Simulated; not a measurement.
Starting geometry of a relaxation of a model of amorphous In6Ga6Zn14O32, as a machine-learned potential (CHGNet) and a short ab initio anneal left it, thermal displacements included (the thermostat lags, so the frame can be far hotter than the set 300 K). It is a model cell: composition and starting density were chosen by hand, and all elements were melted together.

```
CELL_PARAMETERS angstrom
      8.98356     0.00000     0.00000
      0.00000     8.98356     0.00000
      0.00000     0.00000     8.98356
ATOMIC_POSITIONS crystal
  In 0.94637 0.26060 0.16210
  In 0.57231 0.95870 0.84064
  In 0.10232 0.44193 0.83113
  In 0.00576 0.10865 0.78420
  In 0.04369 0.03950 0.40266
  In 0.94681 0.90623 0.08393
  Ga 0.18883 0.58075 0.20128
  Ga 0.73333 0.52613 0.59971
  Ga 0.62631 0.74900 0.09696
  Ga 0.34093 0.86219 0.30883
  Ga 0.64122 0.06939 0.22050
  Ga 0.40384 0.17987 0.38617
  Zn 0.84158 0.60892 0.94490
  Zn 0.44307 0.52836 0.46774
  Zn 0.24648 0.81151 0.88054
  Zn 0.91281 0.65517 0.33526
  Zn 0.52051 0.38665 0.18284
  Zn 0.15716 0.68577 0.54820
  Zn 0.27658 0.15596 0.00191
  Zn 0.39126 0.25597 0.74040
  Zn 0.71467 0.19169 0.55893
  Zn 0.87169 0.82622 0.66402
  Zn 0.70262 0.33330 0.89652
  Zn 0.03064 0.34934 0.49084
  Zn 0.60325 0.85077 0.47453
  Zn 0.46026 0.56530 0.85145
  O  0.90258 0.06278 0.60190
  O  0.04871 0.52518 0.06116
  O  0.00471 0.87043 0.84683
  O  0.58632 0.06813 0.42777
  O  0.63966 0.54083 0.03560
  O  0.08046 0.52808 0.37959
  O  0.56301 0.48128 0.70262
  O  0.07603 0.10909 0.03219
  O  0.40357 0.32464 0.52259
  O  0.86130 0.71209 0.14320
  O  0.35408 0.46469 0.24457
  O  0.99688 0.81085 0.46754
  O  0.26981 0.02166 0.41251
  O  0.70022 0.26089 0.12644
  O  0.67325 0.63840 0.42900
  O  0.42260 0.14349 0.18721
  O  0.87960 0.60176 0.72830
  O  0.65295 0.81258 0.67786
  O  0.90130 0.29924 0.87617
  O  0.43404 0.76688 0.94743
  O  0.32749 0.70721 0.44175
  O  0.80040 0.37455 0.51035
  O  0.12726 0.25992 0.66671
  O  0.34285 0.05515 0.81251
  O  0.31520 0.36023 0.91997
  O  0.63494 0.16600 0.77047
  O  0.53834 0.86251 0.24065
  O  0.19810 0.63230 0.74657
  O  0.20528 0.80169 0.15091
  O  0.70555 0.94098 0.03174
  O  0.86105 0.05116 0.24299
  O  0.10779 0.24582 0.33467
```

Calculation: PBE, scalar-relativistic without spin-orbit coupling (plane waves to 420 eV, PAW). Sampling: the zone centre alone; Fermi-Dirac width 0.02 eV; no spin polarisation. The cell may change its volume, not its shape.

Neighbours within In-In 3.12 Å, In-Ga 2.90 Å, In-Zn 2.90 Å, In-O 2.74 Å, Ga-Ga 2.68 Å, Ga-Zn 2.68 Å, Ga-O 2.30 Å, Zn-Zn 2.68 Å, Zn-O 2.60 Å, O-O 1.58 Å count as bonded. Two cations that share two anions don't count as bonded, nor two that share one unless they lie closer than In-In 3.04 Å, In-Ga 2.82 Å, In-Zn 2.82 Å, Ga-Ga 2.61 Å, Ga-Zn 2.61 Å, Zn-Zn 2.61 Å.

### Question
What does the relaxation do?

### Answer
The energy falls by 139 meV/atom in 13 steps, and the largest force component goes from 3.31 to 0.020 eV/Å. The run converged. The volume changes by +3.8 %, to 752.7 Å³ (the energy change holds a step of up to some meV/atom where a fresh plane-wave basis is taken at the new cell). Stress components of up to 2.8 GPa stay. Mean coordination at one set of cut-offs (metal atoms count anions alone where O, N, F or Cl are present): In 5.50 to 5.50, Ga 4.50 to 4.33, Zn 4.43 to 4.36, O 3.81 to 3.75.

### Question
Which 12 atoms move most, and how (Å, apart from the cell's own change and a common shift)?

### Answer

| atom | dx | dy | dz |
|---|---|---|---|
| Zn17 | -0.26 | 0.11 | -0.71 |
| Zn23 | 0.12 | -0.72 | 0.07 |
| Zn20 | 0.08 | 0.43 | -0.32 |
| In4 | 0.48 | 0.06 | 0.11 |
| O37 | 0.14 | 0.46 | -0.07 |
| O44 | 0.07 | 0.45 | -0.14 |
| Zn13 | -0.09 | -0.36 | 0.29 |
| O55 | -0.29 | -0.31 | 0.19 |
| O49 | 0.24 | 0.37 | 0.13 |
| O47 | 0.32 | 0.14 | 0.29 |
| O42 | 0.24 | 0.32 | -0.20 |
| O52 | -0.38 | 0.16 | -0.15 |
